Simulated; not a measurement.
## What S interstitial (started 2.01 Å from the nearest host atom), symmetric start does to BeS

Start from a 54-atom supercell of BeS in the zinc blende structure (space group F-43m, No. 216; a = 4.838 Å) at its relaxed geometry.

Modification: one S atom is added in an open site, starting 2.01 Å from the nearest host atom, atoms relaxed at fixed cell.

Computed with Kohn–Sham DFT with the PBEsol functional, run with PAW and 420 eV plane waves, spin-orbit coupling left out. Γ-centred 3×3×3 mesh, Fermi–Dirac width 0.01 eV.

```yaml
pressure: 2.8 GPa (base 0.0 GPa)
gap_of_the_supercell: zero (base 2.91 eV)
total_moment_of_the_cell: 0.2 μB
largest_displacement_of_a_host_atom_from_its_site_in_the_perfect_cell: 0.38 Å
final_site_of_the_added_atom: 3 Be at 2.06 Å and 3 S at 2.38 Å
```

Other magnetic orders, which the real material may have, were not ruled out. The mesh was chosen for an insulator and is coarse for the gapless case. The defect started on the symmetric site and kept its symmetry, so it may sit on a saddle. Neutral defects, no image correction. Seeded moments were not kept for S interstitial (started 2.01 Å from the nearest host atom). The defect cell is spin-polarised and ends with 0.2 μB, a fractional moment that hangs on the mesh and smearing.
